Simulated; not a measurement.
GaN, element substitutions

Consider GaN in the zinc blende structure (space group F-43m, No. 216; a = 4.549 Å).

Each row replaces one element on all its sites; cell and atoms are relaxed.

Level of theory: PBE, no spin-orbit coupling, earlier PAW set.

| variant | density | band gap | shortest interatomic distance |
|---|---|---|---|
| base | 5.91 g/cm³ | 1.54 eV | 1.970 Å |
| Ga → B | [?] | 4.46 eV | 1.569 Å |
| N → Sb | 5.30 g/cm³ | zero | [?] |
| Ga → Al | [?] | 3.31 eV | [?] |

Problem. Complete the table.

Solution. 
- Ga → B, density: 3.46 g/cm³
- N → Sb, shortest interatomic distance: 2.691 Å
- Ga → Al, density: 3.19 g/cm³
- Ga → Al, shortest interatomic distance: 1.906 Å

Spin-orbit coupling, missing from the scalar runs, can matter with Sb. Stability against distortions was not tested. The final runs are not spin-polarised. This is not the structure that GaN has at room temperature and ambient pressure. This is not the structure that AlN has at room temperature and ambient pressure. A zero or small gap of GaSb can be the functional's error rather than a property of the material.
